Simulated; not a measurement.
Take GaN in the wurtzite structure (space group P6_3mc, No. 186; a = 3.183 Å, c = 5.185 Å) as the base.

Computed with DFT with PBEsol, PAW potentials and a 420 eV plane-wave cutoff, no spin-orbit coupling.

Carriers are added at fixed cell with a uniform background; the Fermi–Dirac width is that of 300 K.

One change was made to it. Results:

| quantity | base | after |
|---|---|---|
| Fermi level relative to the doped band's edge (positive inside the band; to 0.05 eV) | – | +0.55 eV |
| gap between the host's bands | 1.88 eV | 2.10 eV |
| gap character | direct at Γ | direct at Γ |

Which of these changes matches the shifts?
A. holes 1.0×10^22 cm⁻³
B. holes 7.0×10^21 cm⁻³
C. electrons 1.0×10^22 cm⁻³
D. holes 5.0×10^21 cm⁻³
E. electrons 7.0×10^21 cm⁻³

A, holes 1.0×10^22 cm⁻³. For comparison, the gap between the host's bands in the other runs: holes 5.0×10^21 cm⁻³ gives 1.99 eV; electrons 7.0×10^21 cm⁻³ gives 1.77 eV; electrons 1.0×10^22 cm⁻³ gives 1.74 eV; holes 7.0×10^21 cm⁻³ gives 2.03 eV.

Carriers are added with a uniform compensating background; total energy and stress of such cells depend on the potential's zero and are not compared; many-body gap narrowing is missing at this level. Stability against distortions was not tested.
